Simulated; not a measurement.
Consider a (110) superlattice of 5 layers of AlP and 7 of BeTe (both in the zinc blende type), in-plane lattice that of AlP; the cell holds Al5P5Be7Te7. Offsets are the edge of BeTe less that of AlP.

Levels used, each named beside its values: PBE (plane waves to 420 eV, PAW); HSE06 (plane waves to 420 eV, PAW). Geometries and values that name no level are of the first. Scalar-relativistic, without spin–orbit coupling; with elements this heavy it can move edges by tenths of an eV. Its k-point mesh 6×5×1, Fermi–Dirac width 0.01 eV. HSE06 ran on meshes of its own (5×4×5); its edges and gaps are taken over the mesh and over extra points off it, mostly where PBE has its edges.

### Question
Predict its period, gap and band alignment.

### Answer
```
Property                                                                                          Result
-----------------------------------------------------------------------  -------------------------------
period                                                                                           23.96 Å
in-plane lattice vector                                                                          3.895 Å
strain of bulk BeTe held on this lattice, in plane and along the normal  -2.74 and -2.76 %, then +1.45 %
PBE gap of the superlattice over the mesh and listed points off it                               1.13 eV
valence offset, BeTe less AlP (PBE)                                                             +0.67 eV
conduction offset, BeTe less AlP (PBE)                                                          +0.63 eV
alignment (PBE)                                                                      type II (staggered)
valence offset, BeTe less AlP (HSE06 edges on the PBE line-up)                                  +0.70 eV
conduction offset, BeTe less AlP (HSE06 edges on the PBE line-up)                               +0.63 eV
alignment (HSE06 edges on the PBE line-up)                                           type II (staggered)
```
